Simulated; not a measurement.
## Ca2FeH6 (space group Fm-3m, No. 225; non-magnetic; a cell from a computed database, its experimental status unchecked)

```xyz
9
Lattice="0.0000 3.4646 3.4646 3.4646 0.0000 3.4646 3.4646 3.4646 0.0000" Properties=species:S:1:pos:R:3 pbc="T T T"
Ca     1.7323     1.7323     1.7323
Ca     5.1969     5.1969     5.1969
Fe     0.0000     0.0000     0.0000
H      1.5880     3.4646     3.4646
H      5.3412     3.4646     3.4646
H      3.4646     1.5880     3.4646
H      3.4646     5.3412     3.4646
H      3.4646     3.4646     1.5880
H      3.4646     3.4646     5.3412
```

Level of theory: PBEsol, PAW, cutoff 420 eV, spin-orbit coupling left out. k-mesh 8×8×8 (Γ-centred); smearing 0.05 eV (Fermi–Dirac).

| Item | Result |
|---|---|
| Volume per atom | 9.24 Å³ |
| Density | 2.84 g/cm³ |
| Band gap | 1.36 eV, indirect, W → X |
| Electron mass | 0.84 mₑ along k, 1.0 mₑ across |
| Lowest conduction-band minima above the VBM | X along ⟨100⟩ 1.36 eV; a point along ⟨111⟩, about 0.7 Å⁻¹ from Γ 2.77 eV |
| Total energy | -903.954 eV/atom (σ→0; compares only within this code and set-up) |

Effective masses come from finite differences of ±0.01 Å⁻¹. Along k means along the line from Γ to the band edge. Whether these cells are dynamically stable was not tested. Starting moments died away, wholly or in part, for the base; another magnetic solution may exist. All final runs are without spin polarisation.
